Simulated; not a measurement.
Here is the system:

```
CsPbBr3
1.0
    8.68531     0.00000     0.00000
    4.34266     7.52170     0.00000
    4.34266    -2.50723     3.36610
Cs Pb Br
1 1 3
Direct
  0.00000   0.00000   0.00000
  0.00000   0.50000   0.50000
  0.00000   0.50000   0.00000
  0.50000   0.50000   0.00000
  0.50000   0.00000   0.00000
```

No spin polarisation.

All numbers come from PBE, PAW, 420 eV (no spin-orbit coupling). Settings: 6×6×6 k-points, 0.05 eV Fermi–Dirac smearing.

Q: Predict the space group.

A: R-3m (No. 166).

Q: Estimate the band gap.

A: 1.74 eV.

With Pb present, leaving out spin-orbit coupling can change the band edges. The cells carry an imposed strain or load. No phonon test of stability was made. The cell was made from CsPbBr$_{3}$ in the cubic perovskite structure (space group Pm-3m, No. 221) by this change: biaxial strain +2.31 %, plane normal [111], relaxed out of plane. Many cubic perovskites are stable only at high temperature; tilts and polar distortions were not tested. This is not the structure that CsPbBr3 has at room temperature and ambient pressure.
